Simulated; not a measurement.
Start of a relaxation of a (12,0) carbon nanotube:

```
CELL_PARAMETERS angstrom
     20.50000     0.00000     0.00000
      0.00000    20.50000     0.00000
      0.00000     0.00000     4.27124
ATOMIC_POSITIONS crystal
  C  0.72974 0.50000 0.66667
  C  0.72191 0.55946 0.83333
  C  0.72974 0.50000 0.33333
  C  0.69896 0.61487 0.66667
  C  0.66245 0.66245 0.83333
  C  0.72191 0.55946 0.16667
  C  0.69896 0.61487 0.33333
  C  0.61487 0.69896 0.66667
  C  0.55946 0.72191 0.83333
  C  0.66245 0.66245 0.16667
  C  0.61487 0.69896 0.33333
  C  0.50000 0.72974 0.66667
  C  0.44054 0.72191 0.83333
  C  0.55946 0.72191 0.16667
  C  0.50000 0.72974 0.33333
  C  0.38513 0.69896 0.66667
  C  0.33755 0.66245 0.83333
  C  0.44054 0.72191 0.16667
  C  0.38513 0.69896 0.33333
  C  0.30104 0.61487 0.66667
  C  0.27809 0.55946 0.83333
  C  0.33755 0.66245 0.16667
  C  0.30104 0.61487 0.33333
  C  0.27026 0.50000 0.66667
  C  0.27809 0.44054 0.83333
  C  0.27809 0.55946 0.16667
  C  0.27026 0.50000 0.33333
  C  0.30104 0.38513 0.66667
  C  0.33755 0.33755 0.83333
  C  0.27809 0.44054 0.16667
  C  0.30104 0.38513 0.33333
  C  0.38513 0.30104 0.66667
  C  0.44054 0.27809 0.83333
  C  0.33755 0.33755 0.16667
  C  0.38513 0.30104 0.33333
  C  0.50000 0.27026 0.66667
  C  0.55946 0.27809 0.83333
  C  0.44054 0.27809 0.16667
  C  0.50000 0.27026 0.33333
  C  0.61487 0.30104 0.66667
  C  0.66245 0.33755 0.83333
  C  0.55946 0.27809 0.16667
  C  0.61487 0.30104 0.33333
  C  0.69896 0.38513 0.66667
  C  0.72191 0.44054 0.83333
  C  0.66245 0.33755 0.16667
  C  0.69896 0.38513 0.33333
  C  0.72191 0.44054 0.16667
```

The numbers are results of PBE (plane waves to 420 eV, PAW), not measurements. Mesh 1×1×18. No spin polarisation. It repeats along c; a and b span vacuum. An idealised model, rolled from the flat sheet. Fermi–Dirac width 0.05 eV. Atoms and the period are free.

Problem. What does it relax into, and how much energy is released?

Solution. The free energy falls by 0.052 eV a period.

```
CELL_PARAMETERS angstrom
     20.50000     0.00000     0.00000
      0.00000    20.50000     0.00000
      0.00000     0.00000     4.27157
ATOMIC_POSITIONS crystal
  C  0.73111 0.50000 0.66642
  C  0.72323 0.55982 0.83358
  C  0.73111 0.50000 0.33358
  C  0.70014 0.61555 0.66642
  C  0.66342 0.66342 0.83358
  C  0.72323 0.55982 0.16642
  C  0.70014 0.61555 0.33358
  C  0.61555 0.70014 0.66642
  C  0.55982 0.72323 0.83358
  C  0.66342 0.66342 0.16642
  C  0.61555 0.70014 0.33358
  C  0.50000 0.73111 0.66642
  C  0.44018 0.72323 0.83358
  C  0.55982 0.72323 0.16642
  C  0.50000 0.73111 0.33358
  C  0.38445 0.70014 0.66642
  C  0.33658 0.66342 0.83358
  C  0.44018 0.72323 0.16642
  C  0.38445 0.70014 0.33358
  C  0.29986 0.61555 0.66642
  C  0.27677 0.55982 0.83358
  C  0.33658 0.66342 0.16642
  C  0.29986 0.61555 0.33358
  C  0.26889 0.50000 0.66642
  C  0.27677 0.44018 0.83358
  C  0.27677 0.55982 0.16642
  C  0.26889 0.50000 0.33358
  C  0.29986 0.38445 0.66642
  C  0.33658 0.33658 0.83358
  C  0.27677 0.44018 0.16642
  C  0.29986 0.38445 0.33358
  C  0.38445 0.29986 0.66642
  C  0.44018 0.27677 0.83358
  C  0.33658 0.33658 0.16642
  C  0.38445 0.29986 0.33358
  C  0.50000 0.26889 0.66642
  C  0.55982 0.27677 0.83358
  C  0.44018 0.27677 0.16642
  C  0.50000 0.26889 0.33358
  C  0.61555 0.29986 0.66642
  C  0.66342 0.33658 0.83358
  C  0.55982 0.27677 0.16642
  C  0.61555 0.29986 0.33358
  C  0.70014 0.38445 0.66642
  C  0.72323 0.44018 0.83358
  C  0.66342 0.33658 0.16642
  C  0.70014 0.38445 0.33358
  C  0.72323 0.44018 0.16642
```
